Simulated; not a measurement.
Response to strain in Al2CdS4

Start from Al$_{2}$CdS$_{4}$ (space group I-4, No. 82).

```
CELL_PARAMETERS angstrom
     -2.76063     2.76063     5.07689
      2.76063    -2.76063     5.07689
      2.76063     2.76063    -5.07689
ATOMIC_POSITIONS crystal
  Al 0.50000 0.50000 0.00000
  Al 0.25000 0.75000 0.50000
  Cd 0.00000 0.00000 0.00000
  S  0.40417 0.86393 0.99603
  S  0.86790 0.40814 0.00397
  S  0.13607 0.13210 0.54024
  S  0.59186 0.59583 0.45976
```

Cartesian axes are those of the cell as printed.

Strains are applied to the cell and any free atomic positions relax; under biaxial strain the out-of-plane vector relaxes too.

Computed with PBEsol (plane waves to 420 eV, PAW, without spin-orbit coupling).

Notes on the quantities. energy relative to the base: free energy F.

| biaxial strain, plane normal [001], relaxed out of plane (%) | energy relative to the base (meV/atom) |
|---|---|
| 0 | 0.0 |
| 0.75 | ? |
| 1.5 | 1.3 |
| 2.25 | 3.0 |
| 3 | 5.2 |

Q: Fit ΔE = Aε² + Bε³ (ε in %) to the rows shown and predict the withheld row.

A: Least squares on the printed values gives A = 0.609 and B = -0.0100 meV/atom (largest residual 0.0 meV/atom); this predicts 0.3 meV/atom, and the run gives 0.3 meV/atom, in agreement.

Stability against distortions was not tested.

The program is a quantum-chemistry and plane-wave code.
